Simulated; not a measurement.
## Ga(P,As,Sb): Ga4As2PSb

A 16-atom cell of Ga(P,As,Sb) started in the zinc blende structure, site fractions P 0.250, As 0.500, Sb 0.250, short-range order -0.13 among the nearest mixed sites (0 is random, a negative value favours unlike neighbours), space group P1 at the end.

The mixing enthalpy is taken against the end members in the zinc blende type, relaxed in the same cell and mesh.

Computed with PBE (plane waves to 420 eV, PAW). No spin–orbit coupling; with elements this heavy it can move edges by tenths of an eV. Its k-point mesh 4×4×4, Fermi–Dirac width 0.01 eV.

* **volume per atom**: 24.50 Å³
* **As–Ga bonds (within 1.22 times the sum of covalent radii)**: 2.505 Å on average, from 2.454 to 2.559 (16)
* **Ga–P bonds (within 1.22 times the sum of covalent radii)**: 2.450 Å on average, from 2.397 to 2.498 (8)
* **Ga–Sb bonds (within 1.22 times the sum of covalent radii)**: 2.607 Å on average, from 2.586 to 2.631 (8)
* **mixing enthalpy per site of the mixed sublattice**: 89 meV
* **departure of the mean lattice parameter from Vegard's line**: under 0.15 %, inside the noise of the relaxations
* **PBE gap over the mesh and listed points off it**: 0.16 eV

```xyz
16
Lattice="0.0041 5.8047 5.8135 5.8059 0.0040 5.8135 5.8118 5.8106 -0.0018" Properties=species:S:1:pos:R:3 pbc="T T T"
Ga    -0.0219     0.0332    -0.0452
Ga     2.9069     2.9066     0.1213
Ga     3.0099     0.0491     2.8637
Ga     5.7310     2.8228     2.8919
Ga     0.0229     2.9869     2.8265
Ga     2.8503     5.7540     2.8546
Ga     2.9585     2.9048     5.7993
Ga     5.7790     5.7774     5.9548
As     1.4520     1.4508     1.4580
As     4.3671     4.3617     1.4552
P      4.3568     1.4526     4.3489
Sb     7.2620     4.3597     4.3590
As     1.4529     4.3542     4.3499
Sb     4.3612     7.2607     4.3561
P      4.3600     4.3608     7.2679
As     7.2601     7.2610     7.2642
```
